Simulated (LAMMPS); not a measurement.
Symmetric tilt boundaries about [001] in Ag (fcc) at 0 K, each the lowest of many starting structures.

Method: classical force field (static), pair style meam, file library.meam (library.meam-Ag) (LAMMPS).

| rotation (°) | energy | Σ | excess volume | plane |
|---|---|---|---|---|
| 22.6 | 0.604 J/m² | 13 | 0.25 Å | (510) |
| 28.1 | 0.709 J/m² | 17 | 0.29 Å | (410) |
| 36.9 | 0.679 J/m² | 5 | 0.23 Å | (310) |
| 73.7 | 0.631 J/m² | 25 | 0.43 Å | (430) |

Caution: the potential MEAM library.meam-Ag is a first-neighbour MEAM set with a 4 Å cutoff, used here without a parameter file and away from the static properties it was fitted to.

Caution: the lowest energy was reached by under three starts, so a lower structure may have been missed.
